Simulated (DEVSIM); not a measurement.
System: TiN/Ta2O5/p-GaAs capacitor, at 300 K.

| layer (left to right) | material | thickness (nm) | Na (cm⁻³) |
|---|---|---|---|
| 1 | Ta2O5 | 12.0 | - |
| 2 | GaAs | 2200 | 8.8e16 |

Metal gate on the left, work function 4.7 eV. Fixed charge at the semiconductor interface -1.4e10 cm⁻² (in units of +e); interface traps 8.5e11 cm⁻² eV⁻¹, uniform in energy, neutral level at 0.5 of the gap above the valence band.

This is a model device: material constants are rounded textbook-type values typed into the input, and sizes, dopings and lifetimes were drawn at random. Values at 300 K.

| parameter | Ta2O5 | GaAs |
|---|---|---|
| gap (eV) | 4.4 | 1.424 |
| affinity (eV) | 3.3 | 4.07 |
| permittivity | 24 | 12.9 |
| Nc (cm⁻³) | - | 4.7e17 |
| Nv (cm⁻³) | - | 9e18 |

Model (solved in DEVSIM): 1D Poisson equation in equilibrium, Boltzmann statistics, complete ionisation; no quantum confinement or tunnelling. Metal contacts follow the ideal Schottky-Mott rule: no Fermi-level pinning, no interface dipoles.

The interface trap density was swept, all else fixed.

```tsv
interface trap density (cm^-2 eV^-1)	flat-band voltage (V)	minimum of the low-frequency capacitance (μF/cm²)
0	-0.67	0.0821
1e10	-0.67	0.0836
1e11	-0.68	0.0964
3e11	-0.69	0.124
8.5e11	-0.72	0.197
1e12	-0.73	0.216
2e12	-0.78	0.331
```

From the first row to the last the flat-band voltage goes from -0.67 to -0.78. From the first row to the last the minimum of the low-frequency capacitance goes from 0.0821 to 0.331.
